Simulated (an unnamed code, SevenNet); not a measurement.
For TeO2 (P4₁2₁2, No. 92), the machine-learned potential SevenNet-l3i5 (trained on PBE and PBE+U data) gives:

```
Property                          Value
------------------------------  -------
equilibrium lattice constant a  4.973 Å
lattice parameter c             7.618 Å
```

Q: What does r²SCAN-D4 (plane waves, PAW; the unnamed code) give for the same quantities?

A: 
- lattice constant a: 4.806 Å (falls by 3.4 %)
- lattice parameter c: 7.648 Å (goes up by 0.4 %)

Changes are worked out from the printed values.

Unless a cell is named, each level is at its own relaxed cell (SevenNet-l3i5 15.70, r²SCAN-D4 14.72 Å³/atom).

The unnamed code's density-functional and Hartree–Fock values are scalar-relativistic unless marked +SOC, with PAW data made under PBE.
